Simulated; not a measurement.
Consider this model of molten Si₂₈C₂₈H₁₀. The frame is taken from the liquid, at a set temperature of 2400 K (mean kinetic temperature of the stretch 2443 K), run with the CHGNet potential and a short-range wall. The volume is set by the preparation, not predicted. It is a model cell: composition and starting density were chosen by hand, and all elements were melted together. Levels lie close to the Fermi energy in this frame, and no moments were tried. The stretch lasted under a few ps.

```yaml
crystal:
  lattice:
    - [9.09529, 0.00000, 0.00000]
    - [0.00000, 9.09529, 0.00000]
    - [0.00000, 0.00000, 9.09529]
  atoms:
    - { symbol: Si, position: [0.06870, 0.38596, 0.36259] }
    - { symbol: Si, position: [0.58052, 0.02367, 0.70335] }
    - { symbol: Si, position: [0.64640, 0.97398, 0.47346] }
    - { symbol: Si, position: [0.22802, 0.08481, 0.42411] }
    - { symbol: Si, position: [0.17598, 0.07459, 0.91279] }
    - { symbol: Si, position: [0.79123, 0.41273, 0.89649] }
    - { symbol: Si, position: [0.02437, 0.44743, 0.84738] }
    - { symbol: Si, position: [0.08661, 0.05365, 0.19932] }
    - { symbol: Si, position: [0.00281, 0.81483, 0.88485] }
    - { symbol: Si, position: [0.67625, 0.63424, 0.79046] }
    - { symbol: Si, position: [0.72290, 0.23535, 0.14592] }
    - { symbol: Si, position: [0.09970, 0.36188, 0.62752] }
    - { symbol: Si, position: [0.47571, 0.63264, 0.98140] }
    - { symbol: Si, position: [0.83860, 0.03459, 0.08629] }
    - { symbol: Si, position: [0.45550, 0.44830, 0.49260] }
    - { symbol: Si, position: [0.13151, 0.28694, 0.04585] }
    - { symbol: Si, position: [0.66873, 0.35137, 0.70309] }
    - { symbol: Si, position: [0.31587, 0.84808, 0.27266] }
    - { symbol: Si, position: [0.83553, 0.02290, 0.74919] }
    - { symbol: Si, position: [0.21835, 0.53827, 0.99512] }
    - { symbol: Si, position: [0.36764, 0.24941, 0.24054] }
    - { symbol: Si, position: [0.05633, 0.60153, 0.16709] }
    - { symbol: Si, position: [0.62081, 0.58814, 0.26415] }
    - { symbol: Si, position: [0.38236, 0.91441, 0.53028] }
    - { symbol: Si, position: [0.10541, 0.74522, 0.68770] }
    - { symbol: Si, position: [0.31074, 0.59096, 0.75126] }
    - { symbol: Si, position: [0.48647, 0.31510, 0.94149] }
    - { symbol: Si, position: [0.73374, 0.75492, 0.11489] }
    - { symbol: C, position: [0.42308, 0.79069, 0.83864] }
    - { symbol: C, position: [0.59597, 0.48470, 0.89316] }
    - { symbol: C, position: [0.50365, 0.16998, 0.09454] }
    - { symbol: C, position: [0.42784, 0.21852, 0.43475] }
    - { symbol: C, position: [0.96244, 0.00515, 0.91184] }
    - { symbol: C, position: [0.70696, 0.25153, 0.33729] }
    - { symbol: C, position: [0.61565, 0.93238, 0.02302] }
    - { symbol: C, position: [0.17022, 0.24609, 0.22316] }
    - { symbol: C, position: [0.48484, 0.00466, 0.07921] }
    - { symbol: C, position: [0.82382, 0.87352, 0.45103] }
    - { symbol: C, position: [0.24534, 0.48578, 0.57356] }
    - { symbol: C, position: [0.50676, 0.21147, 0.74752] }
    - { symbol: C, position: [0.30405, 0.81962, 0.99006] }
    - { symbol: C, position: [0.49699, 0.85903, 0.37784] }
    - { symbol: C, position: [0.33373, 0.93646, 0.09477] }
    - { symbol: C, position: [0.61126, 0.51683, 0.58830] }
    - { symbol: C, position: [0.82287, 0.72324, 0.93345] }
    - { symbol: C, position: [0.35489, 0.77210, 0.69487] }
    - { symbol: C, position: [0.70793, 0.53755, 0.44746] }
    - { symbol: C, position: [0.81471, 0.61446, 0.48407] }
    - { symbol: C, position: [0.15178, 0.75164, 0.01981] }
    - { symbol: C, position: [0.11815, 0.18137, 0.58986] }
    - { symbol: C, position: [0.88313, 0.58791, 0.00242] }
    - { symbol: C, position: [0.93873, 0.84718, 0.35010] }
    - { symbol: C, position: [0.77557, 0.89036, 0.59446] }
    - { symbol: C, position: [0.56947, 0.90037, 0.86943] }
    - { symbol: C, position: [0.96478, 0.14298, 0.63649] }
    - { symbol: C, position: [0.59764, 0.17243, 0.39639] }
    - { symbol: H, position: [0.96817, 0.75419, 0.26461] }
    - { symbol: H, position: [0.77738, 0.68219, 0.58823] }
    - { symbol: H, position: [0.77926, 0.41931, 0.07492] }
    - { symbol: H, position: [0.18881, 0.58010, 0.51737] }
    - { symbol: H, position: [0.40607, 0.24480, 0.66380] }
    - { symbol: H, position: [0.56319, 0.75379, 0.30841] }
    - { symbol: H, position: [0.90121, 0.19557, 0.53736] }
    - { symbol: H, position: [0.04355, 0.86421, 0.61331] }
    - { symbol: H, position: [0.90689, 0.61370, 0.42252] }
    - { symbol: H, position: [0.67031, 0.37719, 0.35729] }
```

All values below come from PBE, scalar-relativistic without spin-orbit coupling (plane waves to 420 eV, PAW). Sampling: one k-point at (1/4, 1/4, 1/4); Fermi-Dirac width 0.1 eV; no spin polarisation. One k-point is coarse where levels lie close to the Fermi energy, as here: forces can move by some tenths of an eV/Å on a denser mesh.

What static pressure (without the ions' kinetic part) does the frame have on this sampling and cutoff?

5.61 GPa

Give the forces on the atoms.


```
atom     Fx     Fy     Fz
----  -----  -----  -----
Si1   -0.29   0.05  -1.20
Si2   -0.96   1.58   2.71
Si3   -3.10   1.13  -4.39
Si4    0.51   0.20   2.15
Si5   -0.95  -0.60  -0.57
Si6    0.61  -0.48   2.01
Si7    0.48   0.56   0.56
Si8   -0.21  -1.43   0.68
Si9   -0.52  -0.52   3.12
Si10   1.27   1.82  -1.85
Si11  -1.26   1.60  -1.64
Si12  -0.25   1.79   0.16
Si13  -0.91  -0.25   1.41
Si14   1.05  -2.30  -1.70
Si15  -4.28  -1.06  -1.61
Si16  -0.70   1.76  -4.47
Si17  -1.99  -1.34  -0.93
Si18  -0.62  -0.32   1.70
Si19   2.01   1.70  -0.94
Si20   2.21  -0.20  -1.35
Si21   2.16   0.15  -0.52
Si22  -1.10   0.24  -0.34
Si23  -1.15  -2.39  -0.45
Si24  -0.30  -1.61   3.27
Si25   1.45  -1.61  -0.60
Si26  -0.51  -2.00  -1.35
Si27  -1.26  -1.62  -1.65
Si28  -0.65   1.91  -0.95
C29    0.89   2.20   3.69
C30   -1.01  -1.16   0.92
C31   -0.20   0.14   0.75
C32    2.20   0.85  -1.58
C33   -0.62   1.24   1.07
C34   -0.37   2.92   1.86
C35    0.02  -1.36  -0.38
C36   -0.29   1.45   4.50
C37   -0.18   2.33  -0.70
C38    3.78  -0.62  -2.28
C39    2.55   0.80  -1.25
C40   -1.12   2.04  -0.68
C41   -1.74   0.21   0.75
C42    1.29  -0.43  -1.19
C43    3.02   0.59  -2.44
C44    0.66  -0.70  -0.68
C45    0.22  -2.05  -0.01
C46   -0.68   1.88  -1.30
C47   -5.91  -2.80   0.64
C48    3.05   3.29   3.97
C49    1.44  -0.36  -0.88
C50   -0.53  -4.79  -0.14
C51    1.64  -0.87   0.77
C52   -2.51   2.00   0.96
C53    1.65  -0.53   1.22
C54   -2.30  -1.07  -0.82
C55   -0.49   1.16  -3.07
C56   -2.33  -2.55   2.82
H57   -0.28   0.86   0.97
H58    2.13  -0.84  -0.91
H59   -0.16  -0.83   1.57
H60    0.87  -0.36   0.01
H61    1.77  -0.86   1.76
H62   -1.01   1.47   1.38
H63   -0.16  -0.97   1.12
H64   -0.22   1.48  -2.05
H65    3.12   0.72  -1.24
H66    1.05  -1.25  -0.44
```
(forces in eV/Å)
